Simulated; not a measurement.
Relaxation of the outer planes of the (0001) surface of hcp Co, ferromagnetic in its 1x1 cell, outermost plane spacing 2.02 Å in the ideal cut.

Method: PBE (plane waves to 420 eV, PAW).

Model: 6-atom slab, 10.1 Å thick at the start (thin: gaps and levels are the slab's own), 17x17x1 mesh, Fermi-Dirac 0.1 eV, dipole correction, all atoms relaxed; held to the start's symmetry, so lower structures may exist; spin-polarised, no spin-orbit, no U.

```csv
plane,atoms,bulk spacing to the next (Å),relaxed spacing (Å),change (%),rumpling (Å)
1,Co,2.016,1.958,-2.9,0.00
2,Co,2.016,2.050,1.7,0.00
```
